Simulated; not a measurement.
Start from Sc in the hcp (Mg type) structure (space group P6_3/mmc, No. 194; a = 3.3179 Å, c = 5.1860 Å; relaxed with 0.1 eV smearing). Axes: x lies along a and z along c of the hexagonal cell.

Calculations: PBE, without spin-orbit coupling.

Strains are applied to the cell and any free atomic positions relax.

One change was made to it. Results:

| quantity | base | after |
|---|---|---|
| energy relative to the base (free energy F) | 0 meV/atom | +0.7 meV/atom |
| pressure (mean of the normal stresses, compression positive) | 0.0 GPa | 0.0 GPa |

Question: What was done to the base?
A) tensor shear ε_xz = +2.00 %
B) tensor shear ε_xz = +1.71 %
C) tensor shear ε_xz = +0.86 %
D) tensor shear ε_xz = +1.43 %

Answer: C, tensor shear ε_xz = +0.86 %. For comparison, the energy relative to the base in the other runs: tensor shear ε_xz = +1.43 % gives +1.9 meV/atom; tensor shear ε_xz = +2.00 % gives +3.7 meV/atom; tensor shear ε_xz = +1.71 % gives +2.7 meV/atom.

Stability against distortions was not tested. All final runs are without spin polarisation.
